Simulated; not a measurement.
```yaml
crystal:
  lattice:
    - [-0.00090, 5.95143, 5.94829]
    - [5.95143, -0.00090, 5.94829]
    - [5.95054, 5.95054, 0.00000]
  atoms:
    - { symbol: In, position: [0.99928, 0.00080, 0.99996] }
    - { symbol: Al, position: [0.99939, 0.00101, 0.49980] }
    - { symbol: In, position: [0.99917, 0.49917, 0.00083] }
    - { symbol: In, position: [0.99917, 0.49917, 0.50083] }
    - { symbol: Al, position: [0.50016, 0.00016, 0.99984] }
    - { symbol: Al, position: [0.50016, 0.00016, 0.49984] }
    - { symbol: Al, position: [0.50101, 0.49939, 0.99980] }
    - { symbol: In, position: [0.50080, 0.49928, 0.49996] }
    - { symbol: As, position: [0.13600, 0.11395, 0.13597] }
    - { symbol: As, position: [0.13600, 0.11395, 0.61408] }
    - { symbol: As, position: [0.14241, 0.61891, 0.11934] }
    - { symbol: As, position: [0.11891, 0.64241, 0.61934] }
    - { symbol: As, position: [0.60990, 0.12975, 0.13017] }
    - { symbol: As, position: [0.62975, 0.10990, 0.63017] }
    - { symbol: As, position: [0.61395, 0.63600, 0.11408] }
    - { symbol: As, position: [0.61395, 0.63600, 0.63597] }
```

The mixing enthalpy is taken against the end members in the zinc blende type, relaxed in the same cell and mesh.

Level of theory: PBE (plane waves to 420 eV, PAW). No spin–orbit coupling; PBE gaps are too small against experiment. Its k-point mesh 4×4×4, Fermi–Dirac width 0.01 eV.

Give the composition and order of this alloy cell, and its volume, bond lengths, mixing enthalpy and gap.

A 16-atom cell of (Al,In)As started in the zinc blende structure, site fractions Al 0.500, In 0.500, short-range order -0.17 in the first shell of the mixed sites (0 is random, a negative value favours unlike neighbours), space group Ima2 at the end, an ordered arrangement that its symmetry holds.
| Property | Result |
|---|---|
| volume per atom | 26.34 Å³ |
| As–In bonds | 2.644 Å on average, from 2.623 to 2.676 (16) |
| Al–As bonds | 2.513 Å on average, from 2.464 to 2.542 (16) |
| mixing enthalpy per site of the mixed sublattice | 43 meV |
| departure of the mean lattice parameter from Vegard's line | -0.2 % |
| PBE gap over the mesh and listed points off it | 0.47 eV |
